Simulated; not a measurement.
Functionals compared on H on the 1x1 (10-10) surface of wurtzite AlN (cut with top plane Al + N), one in a 2x1 cell, started at the site 'top N', in the program (plane waves, PAW). The structure was relaxed with PBE; the other rows are single points on it, each with its references at the same level. Cutoff 420 eV (500 eV for r2SCAN). The points keep PBE's geometry, so the relaxation of a polaron and the settling of charge on one site are left out.

Set-up: 33 atoms, 8.9 Å thick at the start under the adsorbate (thin: gaps and levels are the slab's own); mesh 3x4x1; 0.01 eV smearing; dipole correction on; 16 atoms held, the rest relaxed; start symmetry kept, larger cells not searched; spin-polarised, ending with about 1.0 μB a cell; orders that need a larger cell were not tried, no spin-orbit, no U, no dispersion correction. These notes are the PBE run's. r2SCAN: The program's check for a lower electronic state was not made. Adsorption energies are against ½ H2(g). A negative adsorption energy means that the adsorbate is more stable on the surface than in its reference.

```
functional  adsorption energy (eV)  magnetic moment of the cell (μB)
----------  ----------------------  --------------------------------
PBE                          -0.23                              1.00
RPBE                         -0.17                              1.00
r2SCAN                         [?]                              1.00
```

### Question
What belongs in the gaps?

### Answer

- r2SCAN, adsorption energy (eV): -0.30

The program is a first-principles code.
